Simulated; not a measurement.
Base system: ZnTe in the zinc blende structure (space group F-43m, No. 216; a = 6.1791 Å).

(Cell as relaxed with PBE.)

Levels (PAW): PBE (420 eV, spin-orbit coupling left out); r2SCAN (500 eV, without spin-orbit coupling).

Each level relaxes its own structure.

```json
[
 {"base": "volume per atom", "PBE": "29.49 Å³", "r2SCAN": "28.56 Å³"},
 {"base": "lattice parameter a", "PBE": "6.179 Å", "r2SCAN": "6.113 Å"},
 {"base": "band gap", "PBE": "1.08 eV", "r2SCAN": "1.79 eV"}
]
```

The change: full substitution Zn → Cd; the structure is relaxed again.

| quantity | PBE | r2SCAN |
|---|---|---|
| hole mass (degenerate bands, along [100]) | 0.054, 0.57, 0.57 mₑ (at Γ) | [?] |
| electron mass | 0.053 mₑ (at Γ) | [?] |
| shift of the gap caused by the change | -0.49 eV | [?] |

Q: Predict the r2SCAN column.

A: 
- hole mass (degenerate bands, along [100]), r2SCAN: 0.092, 0.55, 0.55 mₑ (at Γ)
- electron mass, r2SCAN: 0.090 mₑ (at Γ)
- shift of the gap caused by the change, r2SCAN: -0.62 eV

PBE's shift of the gap caused by the change lies 0.13 eV above r2SCAN's. Neither level is exact; r2SCAN is the comparison here, not a measurement.

Spin-orbit coupling, missing from the scalar runs, can matter with Te. Masses are band curvatures over ±0.01 Å⁻¹ around the edge. Whether these cells are dynamically stable was not tested.
